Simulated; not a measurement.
# Na2S: response to strain

Start from Na₂S in the anti-fluorite structure (space group Fm-3m, No. 225; a = 6.5014 Å).

Strains are applied to the cell and any free atomic positions relax.

Computed with PBEsol (plane waves to 420 eV, PAW, spin-orbit coupling left out).

Notes on the quantities. hole mass: degenerate bands, along [100].

```json
[
 {"variant": "base", "band gap": "2.43 eV", "hole mass": "0.41, 2.7, 2.7 mₑ (at Γ)", "pressure": "0.01 GPa"},
 {"variant": "isotropic strain −3.00 %", "band gap": "2.74 eV", "hole mass": "0.41, 2.7, 2.7 mₑ (at Γ)", "pressure": "3.29 GPa"},
 {"variant": "isotropic strain −2.50 %", "band gap": "2.68 eV", "hole mass": "0.41, 2.7, 2.7 mₑ (at Γ)", "pressure": "2.64 GPa"},
 {"variant": "isotropic strain −2.00 %", "band gap": "2.63 eV", "hole mass": "0.41, 2.7, 2.7 mₑ (at Γ)", "pressure": "2.04 GPa"},
 {"variant": "isotropic strain −1.50 %", "band gap": "2.58 eV", "hole mass": "0.41, 2.7, 2.7 mₑ (at Γ)", "pressure": "1.48 GPa"},
 {"variant": "isotropic strain +1.00 %", "band gap": "2.33 eV", "hole mass": "0.41, 2.7, 2.7 mₑ (at Γ)", "pressure": "-0.82 GPa"},
 {"variant": "isotropic strain +1.50 %", "band gap": "2.29 eV", "hole mass": "0.41, 2.7, 2.7 mₑ (at Γ)", "pressure": "-1.19 GPa"},
 {"variant": "isotropic strain +2.00 %", "band gap": "2.24 eV", "hole mass": "0.41, 2.7, 2.7 mₑ (at Γ)", "pressure": "-1.54 GPa"},
 {"variant": "isotropic strain +2.50 %", "band gap": "2.20 eV", "hole mass": "0.41, 2.7, 2.7 mₑ (at Γ)", "pressure": "-1.86 GPa"},
 {"variant": "isotropic strain +3.00 %", "band gap": "2.16 eV", "hole mass": "0.40, 2.7, 2.7 mₑ (at Γ)", "pressure": "-2.16 GPa"}
]
```

Effective masses come from finite differences of ±0.01 Å⁻¹. Whether these cells are dynamically stable was not tested.

The program is an electronic-structure code.
